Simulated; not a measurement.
The band gap in a series of structures.

Cell A: C (T-carbon, Fd-3m: the diamond net with a C4 tetrahedron in place of each atom, not diamond itself), 8 atoms in the cell; this is a structure built by hand that this text hasn't matched to a measured one, k-point mesh 8×8×8 on the run's own vectors.
```yaml
crystal:
  lattice:
    - [0.00000, 3.75658, 3.75658]
    - [3.75658, 0.00000, 3.75658]
    - [3.75658, 3.75658, 0.00000]
  atoms:
    - { symbol: C, position: [0.57054, 0.57054, 0.57054] }
    - { symbol: C, position: [0.28838, 0.57054, 0.57054] }
    - { symbol: C, position: [0.57054, 0.57054, 0.28838] }
    - { symbol: C, position: [0.57054, 0.28838, 0.57054] }
    - { symbol: C, position: [0.96162, 0.67946, 0.67946] }
    - { symbol: C, position: [0.67946, 0.67946, 0.67946] }
    - { symbol: C, position: [0.67946, 0.67946, 0.96162] }
    - { symbol: C, position: [0.67946, 0.96162, 0.67946] }
```

Cell B: Ge (Fd-3m), 8 atoms in the cell; a hypothetical open structure of the T-carbon type, built by hand, not ordinary diamond-type germanium, k-point mesh 6×6×6 on the run's own vectors.
```
CELL_PARAMETERS angstrom
      0.00000     6.45235     6.45235
      6.45235     0.00000     6.45235
      6.45235     6.45235     0.00000
ATOMIC_POSITIONS crystal
  Ge 0.67843 0.67843 0.96471
  Ge 0.67843 0.67843 0.67843
  Ge 0.67843 0.96471 0.67843
  Ge 0.96471 0.67843 0.67843
  Ge 0.57157 0.57157 0.57157
  Ge 0.57157 0.57157 0.28529
  Ge 0.57157 0.28529 0.57157
  Ge 0.28529 0.57157 0.57157
```

All numbers come from an electronic-structure code, plane waves with PAW, the program's default PAW set, cutoff 420 eV, 500 eV for r2SCAN. The structures are at rest with PBE; other levels are single points on them. Neutral cells; Fermi-Dirac smearing of at most 0.05 eV in the solids, energies taken to zero width. The lattices are those relaxed with PBE, so at other levels the solids can be strained, which adds to the spread. The structures are the rest points that the relaxations reached, not proven lowest. Spin-orbit coupling is left out. A dispersion term ran beside these levels; it doesn't touch the electrons. Gaps are highest filled to lowest empty Kohn-Sham level on the run's k-point mesh, states of defects and surfaces included; edges off the mesh make the true gap smaller, and under 0.08 eV counts as none.

**Question.** Give the band gap (eV) at the level PBE, cell by cell.

**Answer.** 
| cell | PBE |
|---|---|
| A | 2.28 (direct) |
| B | none |

With PBE the value of A exceeds that of B by 2.28 eV.

**Question.** And at the other levels?

**Answer.** 
```
cell         r2SCAN
----  -------------
A     2.44 (direct)
B              none
```

With r2SCAN the value of A exceeds that of B by 2.44 eV.
